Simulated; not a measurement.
## F on the 1x1 (111) surface of fluorite (cut with top plane F), one in a 2x2 cell, started at the site 'top Ca'

These are r2SCAN, at the PBE geometry and the start's symmetry (plane waves to 500 eV, PAW) values and carry that method's errors.

Model: 37-atom slab, 8.0 Å thick at the start under the adsorbate (thin: gaps and levels are the slab's own), 3x3x1 mesh, Fermi-Dirac 0.01 eV, dipole correction, single point; on the structure that PBE left under its start's symmetry; spin-polarised, ending with about 1.0 μB a cell, a value that depends on the mesh; orders that need a larger cell were not tried, no spin-orbit, no U, no dispersion correction. The slab shows no gap on its mesh. The program's check for a lower electronic state was not made.

* **adsorption energy against ½ F2(g) at the same level**: 0.76 eV
* **change of the step from the bottom to the top vacuum level, against the clean slab**: 0.85 eV
* **height of the binding atom over the mean of the host atoms within 0.3 Å of the top one**: 1.542 Å
* **nearest host atoms of the binding atom**: Ca at 2.25 Å, F at 2.80 Å, F at 2.80 Å

A negative adsorption energy means that the adsorbate is more stable on the surface than in its reference.
